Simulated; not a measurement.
A self-consistent single point of the (001) slab of Pd (cut from a parent of space group no. 225; 4 atoms in the cell) with the unnamed code.

Level of theory: PBE, norm-conserving files (source: dft) (plane waves; the unnamed code).

```
Pd
1.0
    2.75721     0.00000     0.00000
   -2.75721     2.75721     0.00000
    0.00000     0.00000    19.87600
Pd
4
Cartesian
  0.00000   0.00000   8.95871
  1.37860   1.37860   7.00001
  0.00000   0.00000  12.87599
  1.37860   1.37860  10.91729
```

Reference input (self-consistent single point, DFT, PBE, plane waves, default PAW files): kpoints.mp_grid.grid = 13 13 1; hamiltonian.xc = pbe; hamiltonian.pseudopotentials = {kind: paw} (the program's default PAW files); scf.occupations.method = cold; scf.occupations.width = 0.1 eV. This run's input differs from it in these lines:

Unnamed-code input:
```diff
@@ -17,3 +17,4 @@
   pseudopotentials:
-    kind: paw
+    kind: nc
+    source: dft
 scf:
```

Output, abridged:

```
SCF iter   1: F=—  HF=-14745.171119 eV  |F-HF|=—  |Δ(HF+E_count)|=         —  Δρ=1.04e-1  dr2=1.95e1  ethr=3.10e-3  ⟨swp⟩=10.2  Hψ=6208  notcnv=0  defer=4
all-band conjugate gradients solve this SCF's bands
preconditioner: auto → LDOS
SCF iter   2: F=—  HF=-14741.286927 eV  |F-HF|=—  |Δ(HF+E_count)|=    3.88e0  S|Δr|=    0.00e0  Δρ=2.22e-2  dr2=7.87e-1  ethr=3.10e-3  ⟨swp⟩=3.8  Hψ=3426  notcnv=0  defer=47
   [... lines left out ...]
SCF iter   7: F=—  HF=-14741.367827 eV  |F-HF|=—  |Δ(HF+E_count)|=   1.02e-4  S|Δr|=    0.00e0  Δρ=7.51e-5  dr2=9.35e-6  ethr=7.68e-8  ⟨swp⟩=2.1  Hψ=2219  notcnv=0  defer=48
SCF iter   8: F=—  HF=-14741.367826 eV  |F-HF|=—  |Δ(HF+E_count)|=   1.01e-6  S|Δr|=    0.00e0  Δρ=1.72e-5  dr2=7.69e-7  ethr=1.30e-8  ⟨swp⟩=2.3  Hψ=1924  notcnv=0  defer=48
SCF iter   9: F=-14741.367826 eV  HF=-14741.367826 eV  |F-HF|=4.28e-9  |Δ(HF+E_count)|=   3.87e-8  S|Δr|=    0.00e0  Δρ=2.01e-6  dr2=5.38e-9  ethr=1.39e-10  ⟨swp⟩=18.2  Hψ=7102  notcnv=0
SCF 1 converged in 9 iterations: F = -14741.367826 eV  dr2 = 5.38e-9
Stability not checked (fill_not_monotonic)
Free energy (F): -14741.367826 eV
Internal energy: -14741.359813 eV  (E = F + TS)
E sigma→0 (E₀):  -14741.365155 eV
Entropy (-TS):   -0.008013 eV (-2.003 meV/atom)
Fermi energy:    4.643160 eV
--- Forces (eV/Å), atoms counted from 1 ---
  atom   1  Pd     0.00000000     0.00000000    -0.07096392
  atom   2  Pd     0.00000000     0.00000000    -0.05914112
  atom   3  Pd     0.00000000     0.00000000     0.05914112
  atom   4  Pd     0.00000000     0.00000000     0.07096392
--- Stress (GPa, compression-positive) ---
       -0.830516       0.000000       0.000000
        0.000000      -0.830516       0.000000
        0.000000       0.000000       0.515190
  P = ⅓ Tr σ = -0.3819 GPa (-3.819 kbar)
  The stress holds the Pulay correction. Without it, at fixed plane waves, as pw.x and ABINIT print it: P = -0.3952 GPa
```

The run converged in 9 iterations. Against the reference run the largest force hardly changes (0.069 to 0.071 eV/Å). The full log also holds: “WARN basis.ecutwfc = 1115.666836 eV, the default”.

The starting cell comes from a database of computed structures (which also holds hypothetical and non-ambient phases and stackings), without a prior relaxation at this level. The slab is cut from that crystal, and its faces are unrelaxed. Its lattice was rescaled in the plane by a random factor within 2.5 % of one. Spin polarisation is off.

Cost on one core of a shared machine: roughly 40 s.
